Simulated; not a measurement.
Cell and atoms of amorphous In₂₄O₃₇Na₂:

```yaml
crystal:
  lattice:
    - [9.29145, -0.17821, -0.41948]
    - [-0.17821, 9.81280, -0.17857]
    - [-0.41948, -0.17857, 9.79463]
  atoms:
    - { symbol: In, position: [0.87142, 0.32161, 0.86598] }
    - { symbol: In, position: [0.20440, 0.87314, 0.17892] }
    - { symbol: In, position: [0.22782, 0.58397, 0.87467] }
    - { symbol: In, position: [0.71252, 0.19962, 0.43666] }
    - { symbol: In, position: [0.48332, 0.74802, 0.70909] }
    - { symbol: In, position: [0.49514, 0.08373, 0.72741] }
    - { symbol: In, position: [0.34992, 0.20819, 0.37764] }
    - { symbol: In, position: [0.94642, 0.61175, 0.33775] }
    - { symbol: In, position: [0.57307, 0.14352, 0.05388] }
    - { symbol: In, position: [0.00982, 0.25212, 0.20809] }
    - { symbol: In, position: [0.50625, 0.93726, 0.37369] }
    - { symbol: In, position: [0.02806, 0.15420, 0.59841] }
    - { symbol: In, position: [0.87587, 0.01065, 0.94967] }
    - { symbol: In, position: [0.84841, 0.49070, 0.60185] }
    - { symbol: In, position: [0.92042, 0.65799, 0.96552] }
    - { symbol: In, position: [0.58827, 0.75865, 0.08498] }
    - { symbol: In, position: [0.24764, 0.25913, 0.95357] }
    - { symbol: In, position: [0.21337, 0.84457, 0.52396] }
    - { symbol: In, position: [0.81697, 0.85396, 0.62253] }
    - { symbol: In, position: [0.56087, 0.57168, 0.43959] }
    - { symbol: In, position: [0.69609, 0.44394, 0.16533] }
    - { symbol: In, position: [0.24323, 0.45143, 0.57606] }
    - { symbol: In, position: [0.87771, 0.93113, 0.27128] }
    - { symbol: In, position: [0.54828, 0.44172, 0.84612] }
    - { symbol: O, position: [0.75176, 0.49899, 0.95892] }
    - { symbol: O, position: [0.03505, 0.48510, 0.48909] }
    - { symbol: O, position: [0.69570, 0.95925, 0.06860] }
    - { symbol: O, position: [0.50900, 0.35273, 0.05451] }
    - { symbol: O, position: [0.80288, 0.67375, 0.49443] }
    - { symbol: O, position: [0.07908, 0.78662, 0.33930] }
    - { symbol: O, position: [0.02396, 0.94172, 0.59642] }
    - { symbol: O, position: [0.45160, 0.75657, 0.48343] }
    - { symbol: O, position: [0.92532, 0.44989, 0.19633] }
    - { symbol: O, position: [0.83783, 0.20919, 0.04735] }
    - { symbol: O, position: [0.16115, 0.43963, 0.01118] }
    - { symbol: O, position: [0.64352, 0.91469, 0.73232] }
    - { symbol: O, position: [0.37735, 0.43183, 0.41581] }
    - { symbol: O, position: [0.03456, 0.15963, 0.84130] }
    - { symbol: O, position: [0.22631, 0.23697, 0.18714] }
    - { symbol: O, position: [0.63687, 0.23540, 0.83272] }
    - { symbol: O, position: [0.84436, 0.27086, 0.63132] }
    - { symbol: O, position: [0.25383, 0.65585, 0.66912] }
    - { symbol: O, position: [0.54921, 0.14485, 0.26797] }
    - { symbol: O, position: [0.71122, 0.41129, 0.39464] }
    - { symbol: O, position: [0.90720, 0.83121, 0.83652] }
    - { symbol: O, position: [0.97150, 0.51337, 0.79699] }
    - { symbol: O, position: [0.21898, 0.23503, 0.54886] }
    - { symbol: O, position: [0.56160, 0.60110, 0.22379] }
    - { symbol: O, position: [0.42618, 0.86368, 0.17227] }
    - { symbol: O, position: [0.92170, 0.14553, 0.36794] }
    - { symbol: O, position: [0.61179, 0.55179, 0.66488] }
    - { symbol: O, position: [0.52133, 0.13195, 0.52494] }
    - { symbol: O, position: [0.02446, 0.99561, 0.12915] }
    - { symbol: O, position: [0.37877, 0.09636, 0.92262] }
    - { symbol: O, position: [0.73331, 0.94647, 0.42588] }
    - { symbol: O, position: [0.28156, 0.98816, 0.37204] }
    - { symbol: O, position: [0.82927, 0.72934, 0.15826] }
    - { symbol: O, position: [0.32526, 0.39985, 0.78612] }
    - { symbol: O, position: [0.47219, 0.65875, 0.90829] }
    - { symbol: O, position: [0.14220, 0.73605, 0.00452] }
    - { symbol: O, position: [0.34014, 0.92205, 0.69674] }
    - { symbol: Na, position: [0.33656, 0.47313, 0.18713] }
    - { symbol: Na, position: [0.16354, 0.92605, 0.83806] }
```

Methods: PBE, scalar-relativistic without spin-orbit coupling; r2SCAN, scalar-relativistic without spin-orbit coupling; HSE06, scalar-relativistic without spin-orbit coupling. Neutral PBE cell, for pressure and energy (the geometry was relaxed at the zone centre alone): sampling: a 2×2×2 Γ-centred mesh; Fermi-Dirac width 0.02 eV; no spin polarisation. Exact exchange is cut at the faces of this 9 Å cell, which leaves hybrid gaps a finite-size error.

A CHGNet melt-quench gave the starting glass, which DFT then relaxed. O atoms were pushed apart under 1.9 Å during the dynamics, to hinder bonds among them. The hot cell started wider than the set density and was brought back towards it in steps. It is the lowest in DFT energy of 2 quenches. It is a model cell: composition and starting density were chosen by hand, and all elements were melted together. No dispersion term was used. Its density started from a set value of 6.32 and ended at 6.33 g/cm³. The quench (nominally 330 K/ps over its main leg) was far faster than any real one, so the model tends to hold more defects than a real film. One small periodic cell is one sample of the glass; other quenches scatter about these values. Volume and shape were free in the relaxation.

Give the pressure and the spacing of the highest filled and lowest empty levels.


The pressure on a 2×2×2 Γ-centred mesh is 0.09 GPa and the largest force and stress component on that mesh (the relaxation ran on the zone centre alone) is 0.08 eV/Å and 0.1 GPa. The level gap on a 2×2×2 Γ-centred mesh (PBE) is 0.33 eV, the level gap at the zone centre (PBE) is 0.38 eV and the level gap at the zone centre (r2SCAN) is 0.75 eV. The level gap at the zone centre (HSE06) is 1.66 eV. The distance between the nearest levels spread over more than a fifth of the atoms or a third of the atoms of their main element (six at least) (PBE, zone centre) is 0.53 eV.

At PBE and the zone centre, how localised are the states just below and above the Fermi level (participation number: the atoms over which a state spreads)?

The highest filled state is spread over 5.5 atoms' worth, largest on O35, with weights by element (charge in smoothed Voronoi cells) O 0.94, In 0.06, Na 0.01. The lowest empty state is spread over 57.2 atoms' worth, largest on O35, with weights by element (charge in smoothed Voronoi cells) O 0.56, In 0.41, Na 0.02.

At PBE the levels at the filled edge of the gap are localised (band-tail or defect states). The spacing shifts between the zone centre (0.38 eV) and the 2×2×2 mesh (0.33 eV), so it is a value of this cell and mesh.

Neighbours within In-In 3.12 Å, In-O 2.74 Å, In-Na 3.39 Å, O-O 1.58 Å, O-Na 2.78 Å, Na-Na 3.65 Å count as bonded. Two cations that share two anions don't count as bonded, nor two that share one unless they lie closer than In-In 3.04 Å, In-Na 3.30 Å, Na-Na 3.55 Å.
